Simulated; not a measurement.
The parent structure is CdS in the wurtzite structure (space group P6_3mc, No. 186; a = 4.123 Å, c = 6.711 Å). Axes: x lies along a and z along c of the hexagonal cell.

Now apply this change: biaxial strain +0.79 %, plane normal [001], relaxed out of plane (Cartesian); in-plane vectors clamped, the third vector and the atoms free.

Levels (PAW): PBEsol (420 eV, spin-orbit coupling left out); PBEsol+SOC (420 eV, noncollinear with spin-orbit coupling).

The geometry is relaxed with PBEsol.

| Quantity | Value |
|---|---|
| PBEsol width of the top valence band | 1.71 eV |
| PBEsol valence-band top at Γ | 0.00, 0.00, 0.00 eV |
| PBEsol pressure | -0.49 GPa |
| PBEsol gap character | direct at Γ |

Problem. How does going to PBEsol+SOC change the width of the top valence band, valence-band top at Γ, pressure and gap character?

Solution. The width of the top valence band stays essentially unchanged (1.71 eV against 1.72 eV); the valence-band top at Γ (three highest Kramers pairs, from the VBM) goes from 0.00, 0.00, 0.00 eV to 0.00, 0.00, -0.05 eV; the pressure falls by 0.06 GPa, from -0.49 GPa to -0.55 GPa; the gap character remains direct at Γ. The threefold valence maximum splits by Δso ≈ 49 meV.

Single points use the geometry relaxed with PBEsol. Differences between runs with and without spin-orbit coupling are approximate. No phonon test of stability was made.
